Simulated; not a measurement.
```
CELL_PARAMETERS angstrom
      4.42617     0.00000     0.00000
     -2.21308     3.83317     0.00000
      0.00000     0.00000    28.92882
ATOMIC_POSITIONS crystal
  Hg 0.00000 0.00000 0.00006
  Se 0.00000 0.00000 0.09399
  Hg 0.66667 0.33333 0.12519
  Se 0.66667 0.33333 0.21888
  Hg 0.33333 0.66667 0.25009
  Se 0.33333 0.66667 0.34382
  Hg 0.00000 0.00000 0.37503
  Se 0.00000 0.00000 0.46876
  Hg 0.66667 0.33333 0.49996
  Se 0.66667 0.33333 0.59369
  Hg 0.33333 0.66667 0.62490
  Se 0.33333 0.66667 0.71863
  Hg 0.00000 0.00000 0.74983
  Se 0.00000 0.00000 0.84356
  Hg 0.66667 0.33333 0.87483
  Se 0.66667 0.33333 0.96878
```

Method: PBE (plane waves to 420 eV, PAW). Spin–orbit coupling is left out; with elements this heavy it can move edges by tenths of an eV. Its k-point mesh 12×12×2, Fermi–Dirac width 0.01 eV.

Task: Which polytype is this, and how does it compare with the cubic form?

Result: HgSe 8H (hcccccch), stacking ACBACBAC, hexagonality 25 %, space group P3m1 (a stacking that need not occur in nature); +1.5 meV/atom against 3C, layer spacing over a = 0.8170 (ideal 0.8165).
